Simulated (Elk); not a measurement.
**How far to go with the basis cutoff: MgO (I4mm, 2 atoms in the cell)**

```xyz
2
Lattice="0.0000 2.0987 2.0987 2.0987 0.0000 2.0987 2.0987 2.0987 0.0000" Properties=species:S:1:pos:R:3 pbc="T T T"
Mg     0.0000     0.0000     0.0500
O      2.0987     2.0987     2.0987
```

Computed with PBE, all-electron FP-LAPW, Elk's shipped species files, default APW+lo basis in Elk 10.2.4.

Base settings: xctype = 20; swidth = 0.000734986 Ha; ngridk = 4 4 4; rmtscf = 0.9; maxscl = 100.

The second cell is the first with its lattice scaled by 0.98.

The mesh stays at the base's, so the ladder's end is converged at best in this setting alone.

Only quantities that move along the ladder and can be compared are tabulated; the gap is left out on so coarse a mesh.

The starting cell has typed, rounded lattice constants, without a prior relaxation at this level. Its lattice was rescaled by up to half a per cent. One atom was moved a little off its site on purpose. Values depend on the basis (sphere radii, cutoffs, local orbitals), which need not be converged.

Steps (rgkmax): 4.14; 4.43; 4.7; 4.95; 5.19; 5.42; 5.86; 6.26; 6.64; 7.34; 7.67; 8.13; 8.57; 9.26.

Task: What is the coarsest rgkmax that holds the energy of the compressed cell less the first within 2 meV/atom of the last step, with all finer ones?

Result: 7.34; the step before is off by 3.5 meV/atom.

Task: What is the coarsest rgkmax that holds the free energy within 5 meV/atom?

Result: Not settled: the last two steps still differ by 2.7 meV/atom, over half the tolerance, so the ladder does not show it.

| rgkmax | free energy less the last step's (meV/atom) | energy of the compressed cell less the first (meV/atom) |
|---|---|---|
| 4.14 | 3021.15 | 287.91 |
| 4.43 | 2080.79 | -58.29 |
| 4.7 | 1372.34 | 98.78 |
| 4.95 | 1041.29 | -41.86 |
| 5.19 | 719.22 | 8.43 |
| 5.42 | 521.10 | 41.96 |
| 5.86 | 288.41 | 39.86 |
| 6.26 | 147.34 | 57.16 |
| 6.64 | 86.59 | 44.51 |
| 7.34 | 25.25 | 47.49 |
| 7.67 | 14.72 | 47.39 |
| 8.13 | 6.63 | 47.35 |
| 8.57 | 2.68 | 47.54 |
| 9.26 | 0.00 | 48.04 |
